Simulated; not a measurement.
# I on the 1x1 (110) surface of bcc Mo, one in a 1x1 cell, started at the site 'top Mo'

All values below come from PBE (plane waves to 420 eV, PAW).

Slab: 5 atoms, 6.5 Å thick at the start under the adsorbate (thin: gaps and levels are the slab's own); k 12x12x1, smearing 0.1 eV, dipole-corrected; 2 atoms held, the rest relaxed; start symmetry kept, larger cells not searched; no spin, no spin-orbit, no U, no dispersion correction. At the end it is bonded to Mo. The I atoms form a full, crowded layer, only 2.74 Å from one another, so the adsorption energy is not that of a lone I atom on the surface. In PBE it is, or lies within 0.03 eV of, the lowest of the starts that converged.

| Property | Value |
|---|---|
| adsorption energy against ½ I2(g) | 27.4 kcal/mol |
| work function of the top face | 2.89 eV |
| change of the work function | -1.70 eV |
| change of the step from the bottom to the top vacuum level, against the clean slab | -1.65 eV |
| energy released by relaxation | 0.010 eV |
| height of the binding atom over the mean of the host atoms within 0.3 Å of the top one | 2.890 Å |
| nearest host atom of the binding atom | Mo at 2.89 Å |
| largest move of a host atom | 0.02 Å |
| cost | around 70 core-seconds (rough) |

A negative adsorption energy means that the adsorbate is more stable on the surface than in its reference.
